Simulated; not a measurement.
Start from WS2 in the 2H-MoS2 type structure (space group P6_3/mmc, No. 194; a = 3.170 Å, c = 12.492 Å; layered, stacked along the Cartesian z axis).

Computed with Kohn–Sham DFT with the r2SCAN+rVV10 functional, run with PAW and 500 eV plane waves, no SOC.

Before the change:

The band gap is 1.13 eV.

Now apply this change: the layers are restacked (one layer a cell, next layer shifted by a/√3 one way, start R3m; a/√3 is a third of the long diagonal of a hexagonal layer's cell, and shifts in brackets are in units of the in-plane vectors) and relaxed.

Starting cell:

```
CELL_PARAMETERS angstrom
     -1.58498    -2.74527     0.00000
     -3.16997     0.00000     0.00000
     -1.58498    -0.91509    -6.24590
ATOMIC_POSITIONS crystal
  S  0.33333 0.33333 0.00000
  W  0.75007 0.75007 0.74980
  S  0.50013 0.50013 0.49960
```

Q: Estimate the effect on the band gap and energy relative to the base.

A: The band gap grows by 0.03 eV (1.13 eV → 1.16 eV); the energy rises by 1 meV/atom.

With W present, leaving out spin-orbit coupling can change the band edges. No phonon test of stability was made.
